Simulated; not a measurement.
**Response to strain in Si**

Take Si in the diamond structure (space group Fd-3m, No. 227; a = 5.434 Å) as the base. Axes: x, y, z lie along the cube axes.

Strains are applied to the cell and any free atomic positions relax.

Method: PBEsol (PAW; 420 eV plane waves; no spin-orbit coupling).

Notes on the quantities. energy relative to the base: free energy F. gap character: band edges are taken at sampled k-points only, so the position of the conduction-band minimum along Γ–X is coarse: its drift to X under this shear is real, but the size of the steps between rows comes from the sampling; k = (0.455, 0.455, 0) lies on this same line.

```tsv
case	band gap	gap character	energy relative to the base
base	0.47 eV	–	0 meV/atom
tensor shear ε_xy = +0.57 %	0.41 eV	indirect, Γ → Γ–X (80 % along)	…
tensor shear ε_xy = +2.00 %	0.11 eV	indirect, Γ → X	+7.3 meV/atom
tensor shear ε_xy = +0.29 %	0.44 eV	indirect, Γ → Γ–X (80 % along)	+0.2 meV/atom
tensor shear ε_xy = +0.86 %	0.36 eV	indirect, Γ → k = (0.455, 0.455, 0) in the run's primitive reciprocal basis	+1.4 meV/atom
tensor shear ε_xy = +1.43 %	0.25 eV	indirect, Γ → X	+3.8 meV/atom
tensor shear ε_xy = +1.71 %	0.18 eV	indirect, Γ → X	+5.4 meV/atom
tensor shear ε_xy = +1.14 %	…	indirect, Γ → k = (0.455, 0.455, 0) in the run's primitive reciprocal basis	+2.4 meV/atom
```

Complete the table.


- tensor shear ε_xy = +0.57 %, energy relative to the base: +0.6 meV/atom
- tensor shear ε_xy = +1.14 %, band gap: 0.31 eV

Whether these cells are dynamically stable was not tested. A zero or small gap of Si under tensor shear ε_xy = +2.00 %, Si under tensor shear ε_xy = +1.43 % and Si under tensor shear ε_xy = +1.71 % can be the functional's error rather than a property of the material. k-point labels follow each cell's own Brillouin zone.
